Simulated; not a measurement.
## Effective masses and thermopower of ZnS under load (space group I-4m2)

```
ZnS
1.0
    0.00000     2.69644     2.63048
    2.69644     0.00000     2.63048
    2.69644     2.69644     0.00000
Zn S
1 1
Direct
  0.00000   0.00000   0.00000
  0.25000   0.25000   0.25000
```

Level of theory: PBE with spin-orbit coupling, rigid bands (plane waves, PAW). Condition of this run: uniaxial stress along [001] of 1 GPa (compression positive) (the target of the relaxation). Geometry: cell and atoms relaxed with PBEsol, then loaded as said.

```json
{
  "band_gap": "2.18 eV",
  "electron conductivity mass (300 K, dilute)": "0.190 mₑ",
  "hole conductivity mass (300 K, dilute)": "0.79 (x), 0.79 (y), 0.67 (z) mₑ",
  "effective density of states N_c (300 K)": "2.0e18 cm⁻³",
  "effective density of states N_v (300 K)": "1.9e19 cm⁻³",
  "density_of_states_mass_electrons": "0.184 mₑ",
  "density_of_states_mass_holes": "0.83 mₑ",
  "Seebeck coefficient, n-type 1e19 cm⁻³, 300 K": "-109 μV/K",
  "Seebeck coefficient, p-type 1e19 cm⁻³, 300 K": "331 μV/K",
  "best p-type power factor at 300 K for τ = 10 fs (best axis; densities from 1e16 to 1e21 cm⁻³ tried, whether or not they can be reached)": "14.8 μW/(cm·K²) at 3e20 cm⁻³"
}
```

Rigid bands; masses and Seebeck coefficients take one relaxation time τ for all states and one kind of carrier; polarons and phonon drag are left out. Geometry: cell and atoms relaxed with PBEsol.
